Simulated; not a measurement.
Take GaN in the wurtzite structure (space group P6_3mc, No. 186; a = 3.1827 Å, c = 5.1857 Å) as the base.

Modification: cell and atoms relaxed at a pressure of 1.8 GPa.

Levels (PAW, earlier PAW set): PBEsol (420 eV, spin-orbit coupling left out); r2SCAN (500 eV, spin-orbit coupling left out); HSE06 (420 eV, no SOC); PBEsol+SOC (420 eV, with spin-orbit coupling).

One geometry, relaxed with PBEsol, under each level:

The valence-band top lists the three highest levels at Γ (Kramers pairs under SOC), from the VBM.

```csv
level,band gap,lowest conduction level above the VBM at special points,valence-band top at Γ,electron mass,pressure
PBEsol,1.94 eV,Γ 1.94 eV; A 4.27 eV; L 4.33 eV; M 4.97 eV,"0.00, 0.00, -0.05 eV","0.16 mₑ along c, 0.18 mₑ across (at Γ)",1.79 GPa
r2SCAN,___,___,–,___,___
HSE06,3.26 eV,Γ 3.26 eV; A 5.75 eV; L 5.72 eV,–,–,–
PBEsol+SOC,1.94 eV,Γ 1.94 eV; A 4.26 eV; L 4.32 eV; M 4.97 eV,"0.00, -0.01, -0.05 eV","0.16 mₑ along c, 0.18 mₑ across (at Γ)",1.77 GPa
```

Give the withheld r2SCAN results.


- r2SCAN, band gap: 2.41 eV
- r2SCAN, lowest conduction level above the VBM at special points: Γ 2.41 eV; A 4.84 eV; L 4.93 eV; M 5.62 eV
- r2SCAN, electron mass: 0.17 mₑ along c, 0.19 mₑ across (at Γ)
- r2SCAN, pressure: 1.87 GPa

Single points use the geometry relaxed with PBEsol. Their cutoffs differ, which shifts pressures a little. The spin-orbit shifts are approximate. Load acts through the strain it causes; cell and atoms are relaxed under it. Effective masses come from finite differences of ±0.01 Å⁻¹. No phonon test of stability was made.
